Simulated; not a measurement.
Start from MgS in the rock salt structure (space group Fm-3m, No. 225; a = 5.230 Å). Axes: x, y, z lie along the cube axes.

Level of theory: DFT with PBE, PAW potentials and a 420 eV plane-wave cutoff, scalar-relativistic without spin-orbit coupling.

One thing is altered: the cell is stretched by 2.00 % along z with no lateral relaxation; the atoms relax in the strained cell.

Problem. Predict the stress tensor and what it implies for the stiffness.

Solution. Stress of the strained cell less that of the base (GPa, compression positive):
```
  -0.80    0.00    0.00
   0.00   -0.80    0.00
   0.00    0.00   -2.46
```

Then −Δσ_ii/ε with ε = 0.0200 gives secant stiffness values (nonlinear terms included at this strain): C33 ≈ 123 GPa, C13 ≈ 40 GPa and C23 ≈ 40 GPa.

Whether these cells are dynamically stable was not tested.
